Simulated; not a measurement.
Gap of rock salt CdSe, (001) cell, strained to AgCl (CdSe held in this type, which need not be the stable form; held in plane at the lattice of AgCl), on one geometry relaxed at PBE.

Levels used, each named beside its values: r2SCAN (plane waves to 500 eV, PAW); HSE06 (plane waves to 420 eV, PAW). Geometries and values that name no level are of the first. No spin–orbit coupling. Its k-point mesh 8×8×5, Fermi–Dirac width 0.01 eV. HSE06 ran on meshes of its own (5×5×4); its edges and gaps are taken over the mesh and over extra points off it, mostly where PBE has its edges.

| level | gap (eV) |
|---|---|
| r2SCAN | [?] |
| HSE06 | 0.19 |

Complete the blanks.


- r2SCAN, gap (eV): 0.00
